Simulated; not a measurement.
Most stable of the computed structures of the (111) surface of germanium (Ge plane on top) against the chemical potentials. Δμ(H) counts from half an H2 molecule at 0 K. Candidates: 2x2 Ge vacancy; 2x2 Ge adatom at H3; full Ge adlayer on top sites; 2x2 Ge adatom at T1; Ge trimer, 2x2; 2x2 Ge adatom at T4; ideal Ge-terminated 1x1; (√3x√3)R30° Ge adatom at H3; H on every top atom; 2x2 cell from a buckled start; 2x1 π-bonded chains, buckling started the other way; 2x1 π-bonded chains, buckling started one way. Reservoirs: Ge: germanium. These are constructed structures in small cells; real faces may alloy, dewet or reconstruct in larger ones, and not all known structures of the face are among them. Slabs of about 13 Å, Fermi-Dirac smearing of 0.025 eV. Bottom of the slabs: H caps. Relaxed from the named starts with such symmetry as they have, on meshes of like density; energies extrapolated to zero smearing; spin only where a row says so; no spin-orbit coupling, no U. Brackets mark spin-polarised runs, whose order is one that fits the cell.

All values below come from PBE (plane waves to 420 eV, PAW).

| Δμ(H) (eV) | lowest structure |
|---|---|
| -2.0 | 2x2 Ge adatom at T4 |
| -1.5 | 2x2 Ge adatom at T4 |
| -1.0 | [?] |
| -0.5 | H on every top atom |
| 0.0 | [?] |

Complete the blanks.


- -1.0, lowest structure: 2x2 Ge adatom at T4
- 0.0, lowest structure: H on every top atom
